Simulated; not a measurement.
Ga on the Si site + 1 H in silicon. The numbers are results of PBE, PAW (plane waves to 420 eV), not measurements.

The input as run:

Input:
```yaml
crystal:
  lattice:
    - [10.94, 0.0, 0.0]
    - [0.0, 10.94, 0.0]
    - [0.0, 0.0, 10.94]
  atoms:
    - { symbol: Ga, position: [0.0013060612, -0.0031144967, 0.0043212757] }
    - { symbol: Si, position: [-0.0030292594, 0.2532298104, 0.2467640733] }
    - { symbol: Si, position: [0.1261859136, 0.1301462905, 0.1264793958] }
    - { symbol: Si, position: [0.125807515, 0.3750342844, 0.3748466098] }
    - { symbol: Si, position: [0.2472891392, -0.0015629771, 0.2545041809] }
    - { symbol: Si, position: [0.2545562786, 0.2530341692, 0.0003368258] }
    - { symbol: Si, position: [0.3751368459, 0.1257483323, 0.3753131396] }
    - { symbol: Si, position: [0.3744691248, 0.3755067178, 0.1246282568] }
    - { symbol: Si, position: [-0.0003715416, -0.000678452, 0.4997199211] }
    - { symbol: Si, position: [0.0040530389, 0.248086903, 0.7531610512] }
    - { symbol: Si, position: [0.1257135648, 0.1250056475, 0.6254093627] }
    - { symbol: Si, position: [0.12492631, 0.3756881039, 0.8745551773] }
    - { symbol: Si, position: [0.2502887187, 0.0007562731, 0.7554243895] }
    - { symbol: Si, position: [0.2506554941, 0.2504211052, 0.5002641634] }
    - { symbol: Si, position: [0.3756656533, 0.1247056973, 0.875383505] }
    - { symbol: Si, position: [0.3745749948, 0.3756269271, 0.625321119] }
    - { symbol: Si, position: [0.0006318776, 0.4998905893, -0.0005153101] }
    - { symbol: Si, position: [-0.0044491472, 0.747846367, 0.2523761868] }
    - { symbol: Si, position: [0.1243763178, 0.6247345032, 0.1245338279] }
    - { symbol: Si, position: [0.1249431986, 0.8754368057, 0.3743051915] }
    - { symbol: Si, position: [0.2506339174, 0.4999389876, 0.2505207789] }
    - { symbol: Si, position: [0.2463088397, 0.7524604544, -0.0032250285] }
    - { symbol: Si, position: [0.3742334071, 0.6252717785, 0.3751235163] }
    - { symbol: Si, position: [0.374791069, 0.8757938633, 0.1250539749] }
    - { symbol: Si, position: [0.0006105017, 0.4999540145, 0.4994504934] }
    - { symbol: Si, position: [0.0024080672, 0.7455124436, 0.7520352786] }
    - { symbol: Si, position: [0.1248375528, 0.624977226, 0.6258061493] }
    - { symbol: Si, position: [0.1211379583, 0.8739751877, 0.8712431792] }
    - { symbol: Si, position: [0.2503061327, 0.5002128612, 0.7507333194] }
    - { symbol: Si, position: [0.2491930238, 0.750074347, 0.5001415852] }
    - { symbol: Si, position: [0.37418108, 0.6250533448, 0.8750575229] }
    - { symbol: Si, position: [0.3757474046, 0.8746780411, 0.6251204709] }
    - { symbol: Si, position: [0.500489697, 0.0004493599, -0.0004848267] }
    - { symbol: Si, position: [0.4992311421, 0.2498414244, 0.2497540411] }
    - { symbol: Si, position: [0.6246659012, 0.1249985264, 0.1242482286] }
    - { symbol: Si, position: [0.625731828, 0.374786827, 0.3753094666] }
    - { symbol: Si, position: [0.7536596687, 0.0038401206, 0.2486073018] }
    - { symbol: Si, position: [0.7505472926, 0.2495305517, -0.0054368555] }
    - { symbol: Si, position: [0.8750175797, 0.1256510155, 0.3755026472] }
    - { symbol: Si, position: [0.8749177311, 0.3742993004, 0.1254231269] }
    - { symbol: Si, position: [0.5000167197, 0.0006819851, 0.4995402162] }
    - { symbol: Si, position: [0.5003435449, 0.2492626638, 0.7501228687] }
    - { symbol: Si, position: [0.6245611307, 0.1255604263, 0.6245875675] }
    - { symbol: Si, position: [0.6254911556, 0.3755806273, 0.8753137237] }
    - { symbol: Si, position: [0.7478502006, 0.0037883031, 0.7466673687] }
    - { symbol: Si, position: [0.750087962, 0.2503194638, 0.4992470126] }
    - { symbol: Si, position: [0.8731637256, 0.1219921532, 0.8707975885] }
    - { symbol: Si, position: [0.8754333035, 0.3756901474, 0.6251128237] }
    - { symbol: Si, position: [0.4994624937, 0.5005891006, 0.0002020689] }
    - { symbol: Si, position: [0.5006083876, 0.7494565545, 0.2501063766] }
    - { symbol: Si, position: [0.6243833079, 0.6254267259, 0.1253382016] }
    - { symbol: Si, position: [0.6250797638, 0.8752832421, 0.3742317578] }
    - { symbol: Si, position: [0.7493003439, 0.5004112038, 0.2501348228] }
    - { symbol: Si, position: [0.7535894692, 0.7538541609, 0.0015298573] }
    - { symbol: Si, position: [0.8755164522, 0.6243911673, 0.3751984551] }
    - { symbol: Si, position: [0.8749103525, 0.8742726914, 0.1195647176] }
    - { symbol: Si, position: [0.4996063963, 0.5006701385, 0.4997302316] }
    - { symbol: Si, position: [0.4996664517, 0.7494173692, 0.7504754697] }
    - { symbol: Si, position: [0.624711013, 0.6256324109, 0.6254396901] }
    - { symbol: Si, position: [0.6249018831, 0.8742407617, 0.8753011889] }
    - { symbol: Si, position: [0.7504262692, 0.5001298587, 0.7493084686] }
    - { symbol: Si, position: [0.7498964357, 0.7495537524, 0.5006833169] }
    - { symbol: Si, position: [0.8742821473, 0.6246545734, 0.8752053106] }
    - { symbol: Si, position: [0.8755249782, 0.8754001967, 0.6245090571] }
    - { symbol: H, position: [-0.0831040052, -0.0771324781, -0.0843677069] }
  host:
    repeats: [2, 2, 2]
    atoms:
      - { symbol: Si, position: [0.0, 0.0, 0.0] }
      - { symbol: Si, position: [0.0, 0.5, 0.5] }
      - { symbol: Si, position: [0.25, 0.25, 0.25] }
      - { symbol: Si, position: [0.25, 0.75, 0.75] }
      - { symbol: Si, position: [0.5, 0.0, 0.5] }
      - { symbol: Si, position: [0.5, 0.5, 0.0] }
      - { symbol: Si, position: [0.75, 0.25, 0.75] }
      - { symbol: Si, position: [0.75, 0.75, 0.25] }
basis:
  ecutwfc: 420
  ecutrho_ratio: 4
  xc_grid: 2
kpoints:
  mp_grid: { grid: [2, 2, 2], shift: [0.5, 0.5, 0.5] }
hamiltonian:
  xc: pbe
  dispersion: none
  pseudopotentials: { kind: paw }
scf:
  n_extra_bands: 10
  occupations: { method: fermi_dirac, width: 0.01 }
relax:
  f_tol: 0.02
  max_steps: 90
checkpoint:
  write: qp0m0.run
  write_every: 1000
output:
  forces: true
```

Output (later SCF tables left out, long numbers rounded):

```
Relaxation: its limit of steps is 90 (relax.max_steps)
WARN dft: RAYON_NUM_THREADS=4 ignored (pool sized by the plan → 4); use --threads N
Pseudopotentials: kind: paw
Pseudopotential: Ga, paw, valence charge 13
Pseudopotential: Si, paw, valence charge 4
Pseudopotential: H, paw, valence charge 1
Functional definition: PBE
Crystal: 65 atoms, lattice volume = 1309.339 Å³
Basis set: ecut = 420 eV, 25677 PW (Γ), exchange–correlation on 150×150×150 points (8 copies of the dense FFT grid, shifted against one another)
Bands: 143, of which v1, the nominal top of the filled ones, is band 133 counted from 1 (132 counted from 0)
Symmetry: 1 space group operations
Space group: P1 (ITA 1), of the structure as read, at distance tolerance 1.1e-4 Å
k-points: 4 of 8 (time reversal used)
Initial density: superposition of atomic densities (neutral atoms: chi_scale 0, normalization atom), corrected by the library's trained network
Initial wavefunctions: pseudopotential atomic-orbital guess
Eigensolver: davidson
Functional: x = pbe(κ = 0.804, μ = 0.219515), c = pbe(β = 0.066725)
SCF iter   1: F=—  HF=-43852.310515 eV  |F-HF|=—  |Δ(HF+E_count)|=         —  Δρ=2.37e-3  dr2=2.05e-1  ethr=1.77e-3  ⟨swp⟩=7.5  Hψ=3040  notcnv=0
all-band conjugate gradients solve this SCF's bands
preconditioner: auto → Resta (q_TF=auto, 2.092 Å⁻¹)
SCF iter   2: F=—  HF=-43852.281532 eV  |F-HF|=—  |Δ(HF+E_count)|=   2.90e-2  Δρ=1.21e-3  dr2=4.50e-2  ethr=7.70e-5  ⟨swp⟩=4.0  Hψ=798  notcnv=0  defer=21
SCF iter   3: F=—  HF=-43852.274685 eV  |F-HF|=—  |Δ(HF+E_count)|=   6.85e-3  Δρ=3.87e-4  dr2=2.06e-3  ethr=1.69e-5  ⟨swp⟩=4.0  Hψ=1134  notcnv=0  defer=21
SCF iter   4: F=—  HF=-43852.273626 eV  |F-HF|=—  |Δ(HF+E_count)|=   1.06e-3  Δρ=1.97e-4  dr2=5.27e-4  ethr=7.73e-7  ⟨swp⟩=2.0  Hψ=1123  notcnv=0  defer=21
SCF iter   5: F=—  HF=-43852.273443 eV  |F-HF|=—  |Δ(HF+E_count)|=   1.83e-4  Δρ=7.71e-5  dr2=1.15e-4  ethr=1.98e-7  ⟨swp⟩=2.0  Hψ=1087  notcnv=0  defer=21
SCF iter   6: F=—  HF=-43852.273446 eV  |F-HF|=—  |Δ(HF+E_count)|=   2.94e-6  Δρ=2.43e-5  dr2=1.31e-5  ethr=4.32e-8  ⟨swp⟩=2.0  Hψ=1043  notcnv=0  defer=21
SCF iter   7: F=-43852.273449 eV  HF=-43852.273449 eV  |F-HF|=3.37e-7  |Δ(HF+E_count)|=   3.09e-6  Δρ=5.21e-6  dr2=6.65e-7  ethr=3.76e-9  ⟨swp⟩=4.0  Hψ=2184  notcnv=0
SCF 1 converged in 7 iterations: F = -43852.273449 eV  dr2 = 6.65e-7
relax step   1: F+E_penalty+E_count = -43852.27344899 eV  Δ(F+E_penalty+E_count) = +0.000e0 eV  max|allowed force component| = 1.830e0 eV/Å  Δτ_max = 0.0000 Å  (7 SCF iters, dr2 threshold 1.00e-5 eV, accepted)
relax step   2: F+E_penalty+E_count = -43852.82995704 eV  Δ(F+E_penalty+E_count) = -5.565e-1 eV  max|allowed force component| = 5.320e-1 eV/Å  Δτ_max = 0.1947 Å  (6 SCF iters, dr2 threshold 1.00e-4 eV, accepted)
relax step   3: F+E_penalty+E_count = -43853.05896049 eV  Δ(F+E_penalty+E_count) = -2.290e-1 eV  max|allowed force component| = 9.682e-1 eV/Å  Δτ_max = 0.1957 Å  (5 SCF iters, dr2 threshold 1.77e-5 eV, accepted)
relax step   4: F+E_penalty+E_count = -43853.33492238 eV  Δ(F+E_penalty+E_count) = -2.760e-1 eV  max|allowed force component| = 1.081e0 eV/Å  Δτ_max = 0.1950 Å  (5 SCF iters, dr2 threshold 7.93e-5 eV, accepted)
relax step   5: F+E_penalty+E_count = -43853.58321361 eV  Δ(F+E_penalty+E_count) = -2.483e-1 eV  max|allowed force component| = 6.886e-1 eV/Å  Δτ_max = 0.1949 Å  (4 SCF iters, dr2 threshold 1.00e-4 eV, accepted)
relax step   6: F+E_penalty+E_count = -43853.75039867 eV  Δ(F+E_penalty+E_count) = -1.672e-1 eV  max|allowed force component| = 3.317e-1 eV/Å  Δτ_max = 0.1954 Å  (5 SCF iters, dr2 threshold 1.00e-4 eV, accepted)
relax step   7: F+E_penalty+E_count = -43853.81441593 eV  Δ(F+E_penalty+E_count) = -6.402e-2 eV  max|allowed force component| = 2.709e-1 eV/Å  Δτ_max = 0.1949 Å  (4 SCF iters, dr2 threshold 2.55e-5 eV, accepted)
relax step   8: F+E_penalty+E_count = -43853.83789419 eV  Δ(F+E_penalty+E_count) = -2.348e-2 eV  max|allowed force component| = 6.701e-2 eV/Å  Δτ_max = 0.2000 Å  (5 SCF iters, dr2 threshold 1.70e-5 eV, accepted)
relax step   9: F+E_penalty+E_count = -43853.84176859 eV  Δ(F+E_penalty+E_count) = -3.874e-3 eV  max|allowed force component| = 4.650e-2 eV/Å  Δτ_max = 0.0363 Å  (6 SCF iters, accepted)
relax step  10: F+E_penalty+E_count = -43853.84308466 eV  Δ(F+E_penalty+E_count) = -1.316e-3 eV  max|allowed force component| = 1.261e-2 eV/Å  Δτ_max = 0.0818 Å  (6 SCF iters, accepted)
the result that the run told at F = -43853.84308466 eV no longer stands …
relax step  11: F+E_penalty+E_count = -43853.84351224 eV  Δ(F+E_penalty+E_count) = -4.276e-4 eV  max|allowed force component| = 2.526e-2 eV/Å  Δτ_max = 0.0770 Å  (6 SCF iters, accepted)
relax step  12: F+E_penalty+E_count = -43853.84371548 eV  Δ(F+E_penalty+E_count) = -2.032e-4 eV  max|allowed force component| = 2.756e-2 eV/Å  Δτ_max = 0.0353 Å  (5 SCF iters, accepted)
relax step  13: F+E_penalty+E_count = -43853.84404909 eV  Δ(F+E_penalty+E_count) = -3.336e-4 eV  max|allowed force component| = 1.926e-2 eV/Å  Δτ_max = 0.0588 Å  (5 SCF iters, dr2 threshold 7.60e-7 eV, accepted)
relax step  14: F+E_penalty+E_count = -43853.84404916 eV  Δ(F+E_penalty+E_count) = -6.889e-8 eV  max|allowed force component| = 1.924e-2 eV/Å  Δτ_max = 0.0000 Å  (2 SCF iters, accepted)
NSCF: frozen V_eff on 4 k-points
the band table was solved once a step of the walk had ended and its energy, with any forces and stress, was formed, with the checks that follow a solve (2829 …
SCF converged after 2 iterations
Stability not checked: this state was not tested for a lower state beside it, because too few of the mixer's solves of this state at the end of the SCF gave a …
Free energy (F): -43853.844049 eV
Harris-Foulkes:  -43853.844049 eV  (|F-HF|=3.80e-9)
Internal energy: -43853.844049 eV  (E = F + TS)
E sigma→0 (E₀):  -43853.844049 eV
Fermi energy:    6.370352 eV
--- Per-component energies (eV) ---
  E_band       = 182.283074
  E_kinetic    = 2662.022215
  E_local      = -4606.428187  (includes V_loc(G=0)·N_el)
  E_nonlocal   = 2056.580207
  E_hartree    = 1820.494311
  E_xc         = -3550.792489
  E_vxc        = -3008.866615  (∫ρ·V_xc dr)
  E_paw        = -34291.115646  (= ΣΔE_a)
  E_vpaw       = -562.015496  (= ΣTr[D̂ρ^β])
  E_aug_tail   = -0.001024  (compensation charges beyond the density's cutoff)
  E_ewald      = -7944.603436
  E_smearing   = -0.000000  (= −TS)
  E_closure    = 0.000000  (closes the sum)
  Σ components = -43853.844049   (vs F -43853.844049, Δ=0.00e0)
  [band-id]    e_kinetic+e_local+e_nonlocal+2·e_hartree+e_vxc+e_vpaw+e_augmentation_tail = 182.279722   (vs E_band 182.283074, Δ=-3.35e-3)
--- Forces (eV/Å), atoms counted from 1 ---
  atom   1  Ga    -0.01924395     0.01023259    -0.01294036
  atom   2  Si     0.00148377    -0.00081051    -0.00002197
  atom   3  Si     0.00757595    -0.00084127     0.00377448
  atom   4  Si    -0.00093268     0.00337555    -0.00083296
  atom   5  Si    -0.00538535     0.00243490    -0.00635817
  atom   6  Si    -0.00158096    -0.00221936     0.00026455
  atom   7  Si    -0.00210576    -0.00131744    -0.00185085
  atom   8  Si     0.00059402     0.00125999     0.00029944
  atom   9  Si     0.00118441     0.00026850     0.00117434
  atom  10  Si     0.00348434     0.00174382    -0.00466262
  atom  11  Si    -0.00062206     0.00100885     0.00086828
  atom  12  Si    -0.00056854     0.00203856     0.00228478
  atom  13  Si    -0.00041027    -0.00253132    -0.00022014
  atom  14  Si     0.00221605    -0.00059968     0.00047154
  atom  15  Si    -0.00190909     0.00004498    -0.00067314
  atom  16  Si    -0.00051347     0.00003829     0.00087165
  atom  17  Si     0.00057260    -0.00339474     0.00093487
  atom  18  Si     0.00247962     0.00111349    -0.00183275
  atom  19  Si     0.00117128     0.00107387     0.00048976
  atom  20  Si     0.00268833    -0.00023964    -0.00137622
  atom  21  Si    -0.00124768    -0.00047976    -0.00020435
  atom  22  Si    -0.00163015     0.00152592     0.00116027
  atom  23  Si     0.00041600     0.00035990    -0.00032507
  atom  24  Si    -0.00244797     0.00005281     0.00239889
  atom  25  Si     0.00373336     0.00012577     0.00300231
  atom  26  Si     0.00153156    -0.00038231    -0.00099719
  atom  27  Si    -0.00075342    -0.00029330    -0.00002209
  atom  28  Si     0.00692516    -0.00272641    -0.00493224
  atom  29  Si    -0.00133821     0.00022735    -0.00098934
  atom  30  Si    -0.00293551     0.00071968     0.00098153
  atom  31  Si     0.00022179    -0.00116765    -0.00077753
  atom  32  Si     0.00325626     0.00177158     0.00104280
  atom  33  Si     0.00130178    -0.00007548     0.00117691
  atom  34  Si     0.00125314    -0.00069101     0.00219114
  atom  35  Si     0.00158598     0.00248259    -0.00156224
  atom  36  Si     0.00080373    -0.00075523     0.00030883
  atom  37  Si     0.00049559    -0.00400795    -0.00356419
  atom  38  Si    -0.00408567     0.00203416     0.00591702
  atom  39  Si    -0.00108199     0.00086374     0.00064316
  atom  40  Si     0.00148904     0.00055761    -0.00355828
  atom  41  Si    -0.00082541    -0.00071618    -0.00013534
  atom  42  Si     0.00321144    -0.00013077     0.00025267
  atom  43  Si    -0.00220378     0.00499723    -0.00286214
  atom  44  Si     0.00200182    -0.00744515    -0.00177887
  atom  45  Si     0.00039277    -0.00151470    -0.00106956
  atom  46  Si     0.00161343     0.00001177     0.00380571
  atom  47  Si     0.00832259    -0.01695768     0.01062336
  atom  48  Si    -0.00386580    -0.00753573     0.00183093
  atom  49  Si     0.00003703     0.00264051     0.00026874
  atom  50  Si    -0.00118520     0.00039144    -0.00189397
  atom  51  Si     0.00366790     0.00002646    -0.00076253
  atom  52  Si     0.00173996     0.00147618     0.00341551
  atom  53  Si    -0.00177582     0.00015838    -0.00284473
  atom  54  Si    -0.00184949    -0.00059194     0.00140833
  atom  55  Si    -0.00308504    -0.00157957     0.00113643
  atom  56  Si    -0.00303073     0.00335980     0.00141306
  atom  57  Si    -0.00116293     0.00028715    -0.00095226
  atom  58  Si    -0.00095918     0.00119055     0.00110779
  atom  59  Si     0.00076619    -0.00277467     0.00142710
  atom  60  Si     0.00081997     0.00006127    -0.00108854
  atom  61  Si    -0.00121982     0.00181519    -0.00304675
  atom  62  Si     0.00045307     0.00318417    -0.00158851
  atom  63  Si     0.00101738     0.00231287     0.00082069
  atom  64  Si    -0.00077617     0.00057367     0.00200554
  atom  65  H      0.00025057     0.00395579     0.00594678
  max |Σ_I F_I| component: 2.58e-5 eV/Å
--- Band table (eV) ---
--- Relaxed structure (14 steps of the walk, 14 accepted, 0 SCFs on fresh bases) ---
  F+E_penalty+E_count = -43853.84404916 eV   max|allowed force component| = 1.924e-2 eV/Å
  atoms:
    - { symbol: Ga, position: [0.024056, -0.026004, 0.026767] }
    - { symbol: Si, position: [8.72688e-05, 0.250025, 0.252231] }
    - { symbol: Si, position: [0.130224, 0.129996, 0.130989] }
    - { symbol: Si, position: [0.124750, 0.374240, 0.376177] }
    - { symbol: Si, position: [0.251448, -0.000442, 0.251920] }
    - { symbol: Si, position: [0.250671, 0.249849, -0.000192] }
    - { symbol: Si, position: [0.375540, 0.123252, 0.375878] }
    - { symbol: Si, position: [0.374914, 0.374116, 0.124415] }
    - { symbol: Si, position: [-0.000711, -0.001563, 0.499429] }
    - { symbol: Si, position: [0.000235, 0.254443, 0.743778] }
    - { symbol: Si, position: [0.124341, 0.122659, 0.624722] }
    - { symbol: Si, position: [0.124367, 0.374081, 0.875077] }
    - { symbol: Si, position: [0.250006, -0.002267, 0.749793] }
    - { symbol: Si, position: [0.249659, 0.248039, 0.500203] }
    - { symbol: Si, position: [0.374077, 0.123289, 0.874988] }
    - { symbol: Si, position: [0.374095, 0.373648, 0.624960] }
    - { symbol: Si, position: [-0.000423, 0.499037, -9.10581e-05] }
    - { symbol: Si, position: [-0.001731, 0.746269, 0.251962] }
    - { symbol: Si, position: [0.124642, 0.623508, 0.125182] }
    - { symbol: Si, position: [0.124193, 0.873574, 0.374353] }
    - { symbol: Si, position: [0.249475, 0.498298, 0.249984] }
    - { symbol: Si, position: [0.253648, 0.744110, -0.000631] }
    - { symbol: Si, position: [0.374196, 0.623565, 0.374880] }
    - { symbol: Si, position: [0.374226, 0.873144, 0.125156] }
    - { symbol: Si, position: [0.000165, 0.499564, 0.499289] }
    - { symbol: Si, position: [-2.38213e-05, 0.747823, 0.749783] }
    - { symbol: Si, position: [0.123998, 0.623695, 0.624489] }
    - { symbol: Si, position: [0.131618, 0.866135, 0.871924] }
    - { symbol: Si, position: [0.249302, 0.498783, 0.749678] }
    - { symbol: Si, position: [0.249064, 0.748709, 0.499654] }
    - { symbol: Si, position: [0.377292, 0.620520, 0.874775] }
    - { symbol: Si, position: [0.374094, 0.873738, 0.624468] }
    - { symbol: Si, position: [0.498735, -0.001832, -0.000107] }
    - { symbol: Si, position: [0.499084, 0.248385, 0.249557] }
    - { symbol: Si, position: [0.623811, 0.121857, 0.125696] }
    - { symbol: Si, position: [0.623982, 0.373802, 0.374016] }
    - { symbol: Si, position: [0.747857, -0.002394, 0.252222] }
    - { symbol: Si, position: [0.747668, 0.250079, 0.002815] }
    - { symbol: Si, position: [0.874326, 0.123453, 0.374796] }
    - { symbol: Si, position: [0.875797, 0.374000, 0.125716] }
    - { symbol: Si, position: [0.498159, -0.002417, 0.499223] }
    - { symbol: Si, position: [0.498763, 0.248462, 0.749972] }
    - { symbol: Si, position: [0.620778, 0.124363, 0.621352] }
    - { symbol: Si, position: [0.624558, 0.373242, 0.874826] }
    - { symbol: Si, position: [0.743102, -0.002305, 0.743582] }
    - { symbol: Si, position: [0.748896, 0.248887, 0.498742] }
    - { symbol: Si, position: [0.857625, 0.140101, 0.855297] }
    - { symbol: Si, position: [0.873467, 0.376891, 0.621485] }
    - { symbol: Si, position: [0.500760, 0.497035, 0.000134] }
    - { symbol: Si, position: [0.499433, 0.748311, 0.249967] }
    - { symbol: Si, position: [0.623662, 0.622938, 0.124400] }
    - { symbol: Si, position: [0.623500, 0.872999, 0.376115] }
    - { symbol: Si, position: [0.749372, 0.498759, 0.249620] }
    - { symbol: Si, position: [0.748055, 0.747208, -0.000176] }
    - { symbol: Si, position: [0.874578, 0.622232, 0.375914] }
    - { symbol: Si, position: [0.868081, 0.867500, 0.131022] }
    - { symbol: Si, position: [0.499258, 0.498516, 0.499794] }
    - { symbol: Si, position: [0.499053, 0.748481, 0.749666] }
    - { symbol: Si, position: [0.624151, 0.623638, 0.624978] }
    - { symbol: Si, position: [0.623727, 0.873463, 0.875075] }
    - { symbol: Si, position: [0.749356, 0.498955, 0.750013] }
    - { symbol: Si, position: [0.749700, 0.748056, 0.500193] }
    - { symbol: Si, position: [0.874484, 0.623706, 0.874981] }
    - { symbol: Si, position: [0.874988, 0.873471, 0.624714] }
    - { symbol: H, position: [-0.053165, 0.048292, -0.090495] }
```
